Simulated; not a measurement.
# What Si → S does to ZnSiP2

Consider ZnSiP2 in the chalcopyrite structure (space group I-42d, No. 122; a = 5.353 Å, c = 10.446 Å).

Now apply this change: full substitution Si → S, then cell and atoms are relaxed.

Calculations: PBEsol, without spin-orbit coupling, earlier PAW set. Settings: 13×13×13 k-points, 0.05 eV Fermi–Dirac smearing, for the changed cell.

The volume per atom rises by 0.62 Å³ (18.71 Å³ → 19.33 Å³) and the lattice parameter a falls by 0.294 Å to 5.059 Å. The c/a ratio grows by 0.438 to 2.389 and the space group is still I-42d (No. 122). The shortest interatomic distance increases by 0.062 Å (2.255 Å → 2.317 Å) and the band gap goes from 1.16 eV to zero.

Final structure:

```
CELL_PARAMETERS angstrom
     -2.52937     2.52937     6.04309
      2.52937    -2.52937     6.04309
      2.52937     2.52937    -6.04309
ATOMIC_POSITIONS crystal
  Zn 0.00000 0.00000 0.00000
  Zn 0.75000 0.25000 0.50000
  S  0.50000 0.50000 0.00000
  S  0.25000 0.75000 0.50000
  P  0.37500 0.38402 0.50902
  P  0.87500 0.86598 0.49098
  P  0.13402 0.62500 0.00902
  P  0.61598 0.12500 0.99098
```

No phonon test of stability was made. As relaxed here, ZnP2S is a hypothetical phase, not in the database extracts checked. The final runs are not spin-polarised. ZnP2S changed shape or symmetry markedly on relaxing and may have left the parent's structure type.
